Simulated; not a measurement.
Consider the following.

```yaml
crystal:
  lattice:
    - [2.89208, 0.00000, 0.00000]
    - [-1.44604, 2.50462, 0.00000]
    - [0.00000, 0.00000, 10.27105]
  atoms:
    - { symbol: Li, position: [0.00000, 0.00000, 0.00000] }
    - { symbol: Li, position: [0.00000, 0.00000, 0.50000] }
    - { symbol: Nb, position: [0.33333, 0.66667, 0.75000] }
    - { symbol: Nb, position: [0.66667, 0.33333, 0.25000] }
    - { symbol: O, position: [0.33333, 0.66667, 0.12234] }
    - { symbol: O, position: [0.66667, 0.33333, 0.87766] }
    - { symbol: O, position: [0.66667, 0.33333, 0.62234] }
    - { symbol: O, position: [0.33333, 0.66667, 0.37766] }
```

No spin polarisation.

A single point on LiNbO2 with a change (uniaxial strain ε_zz = −1.17 %), its geometry relaxed with PBEsol.

Method: r2SCAN (plane waves to 500 eV, PAW, no SOC). k-mesh 13×13×4 (Γ-centred); smearing 0.05 eV (Fermi–Dirac).

What is the computed band gap?

1.86 eV.

Estimate the pressure.

4.54 GPa.

Estimate the gap character.

Direct at Γ.

What width of the top valence band does the calculation give?

1.47 eV.

Single points use the geometry relaxed with PBEsol. No phonon test of stability was made. The cell was made from LiNbO2 (space group P6_3/mmc, No. 194) by this change: uniaxial strain ε_zz = −1.17 %.

The program is a code for electronic structure.
